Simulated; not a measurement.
Consider interstitial H in Ga2S3 (Cc), charge state +1. These are PBE, PAW (plane waves to 420 eV) values and carry that method's errors.

80-site cell at the relaxed PBE lattice, the Γ point alone, smearing 0.01 eV, spin-restricted, no finite-size correction. Static, classical nuclei. The charge state is imposed; whether it is stable for some Fermi level was not computed. Sites that were not tried may lie lower.

The step: H moves alone to another site; the atom moves 1.18 Å along (0.00, -0.11, -0.13) of the unit cell; the moving atom starts with neighbours S at 1.40 Å and ends with S at 1.38 Å. On the band's own sampling the forward barrier is 0.14 eV. Harmonic modes of the moving H atom alone, all others held, come from finite differences of 0.015 Å. The saddle point's order was not checked.

**Question.** Which three frequencies does the atom have at the start and at the saddle point?

**Answer.** start 20.1, 23.3, 60.4 THz; saddle point 13.5i, 26.1 and 30.6 THz.

**Question.** What attempt frequency and zero-point change of the barrier follow from these modes alone, and what classical rate at 700 K?

**Answer.** ν = (20.1 × 23.3 × 60.4) / (26.1 × 30.6) ≈ 36 THz. The zero-point energy changes the barrier by h/2 × (56.7 − 103.9) THz = -0.098 eV. The classical rate is ν exp(−0.14/0.0603), a few jumps per picosecond. One atom's modes give a rough prefactor, not that of the whole cell.
